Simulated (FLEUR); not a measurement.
FLEUR is run on La2O3 (P-3m1, 5 atoms in the cell), and the run fails. The aim is a self-consistent single point with DFT, PBE, all-electron FLAPW (FLEUR), scalar-relativistic valence.

Cell that was meant: a = 4.0000 Å, b = 4.0000 Å, c = 6.2195 Å, α = 90.00°, β = 90.00°, γ = 120.00°.

Part of the input:

```xml
   </comment>
   <calculationSetup>
      <cutoffs Kmax="4.0" Gmax="16.0" GmaxXC="16.0" numbands="0"/>
      <scfLoop itmax="9" minDistance="0.00001" maxIterBroyd="40" imix="Anderson" alpha="0.05" precondParam="0.0" spinf="2.0"/>
      <coreElectrons ctail="T" frcor="F" kcrel="0" coretail_lmax="0"/>
      <xcFunctional name="pbe" relativisticCorrections="F"/>
      <magnetism jspins="1"/>
```

The program printed (abridged):

```
 Iteration:     1   Distance:      21.08353014 me/bohr^3
 Iteration:     2   Distance:      17.45762254 me/bohr^3
 Iteration:     3   Distance:       6.77849898 me/bohr^3
 Iteration:     4   Distance:       8.67025192 me/bohr^3
 Iteration:     5   Distance:       2.14934569 me/bohr^3
 Iteration:     6   Distance:       1.25225147 me/bohr^3
 Iteration:     7   Distance:       0.98297701 me/bohr^3
 Iteration:     8   Distance:       0.34652255 me/bohr^3
 Iteration:     9   Distance:       0.29101434 me/bohr^3
 Run finished successfully
 Stop message:
   all done

[file out, last iteration]
             iter=      9
[...]
          total density-effective poten   -2.8995590405E+04
          total charge density-energy d   -4.3403133611E+02
 Updated energy parameters for spin:           1
[...]
 fermi energy and band-weighting factors:

[...]
FERMIE:
   [... lines left out ...]
          first approx. to ef    (T=0)  :   0.300356 htr   (energy of the highest occ. eigenvalue)
FERHIS:  Fermi-Energy by histogram:
          bandgap                     :   0.140730 htr
          charge neutrality (T=0)     :   0.000000    (zero if the highest occ. eigenvalue is "entirely" occupied)
 Direct bandgap for spin            1 :   0.14641649235098653       Htr
 ---->    free energy=                    -17221.4701589000 htr
   [... lines left out ...]
      extrapolation for T->0
 ---->    total electron energy=          -17221.4701589000 htr
 ***** TOTAL FORCES ON ATOMS *****
 TOTAL FORCE FOR ATOM TYPE=  1  X= -3.779   Y=  2.182   Z= -2.894
                       FX_TOT= 0.000000 FY_TOT= 0.000000 FZ_TOT=-0.013260
 TOTAL FORCE FOR ATOM TYPE=  2  X= -3.779   Y=  2.182   Z=  4.162
                       FX_TOT= 0.000000 FY_TOT= 0.000000 FZ_TOT=-0.002753
 TOTAL FORCE FOR ATOM TYPE=  3  X=  0.000   Y=  0.000   Z=  0.000
                       FX_TOT= 0.000000 FY_TOT= 0.000000 FZ_TOT= 0.000000
No new postions, force convergence required= 0.00001; max force distance= 0.00347
---->    distance of charge densities for spin  1                 it=    9:     0.291014 me/bohr**3
GENERALIZED ANDERSON MIXING: alpha=   0.05000 History-length=8
     ******* it=  9  is completed********
```

What caused this, and what should be changed?

The fault is an iteration limit that is too low. The loop is cut before its threshold is met, so whatever is printed at the end is not self-consistent. To fix it, raise the limit well above the number of iterations that the loop needs. The run ended unconverged after 9 iterations.

The sound input it was made from differs as follows (other fixes are possible):
```diff
-      <scfLoop itmax="9" minDistance="0.00001" maxIterBroyd="40" imix="Anderson" alpha="0.05" precondParam="0.0" spinf="2.0"/>
+      <scfLoop itmax="80" minDistance="0.00001" maxIterBroyd="40" imix="Anderson" alpha="0.05" precondParam="0.0" spinf="2.0"/>
```

With that input, the run converged in 19 iterations: free energy E − TS -468620.0778 eV; top of the valence band (on the code's own zero) 8.20 eV; gap on the k-point mesh 3.84 eV; largest force (vector length) 0.326 eV/Å (DFT, PBE, all-electron FLAPW (FLEUR), scalar-relativistic valence).

On the sound input: the starting cell comes from a database of computed structures (which also holds hypothetical and non-ambient phases and stackings), without a prior relaxation at this level. Its lattice was rescaled by a random factor within 2.5 % of one. Values depend on the basis (sphere radii, cutoffs, local orbitals), which need not be converged.
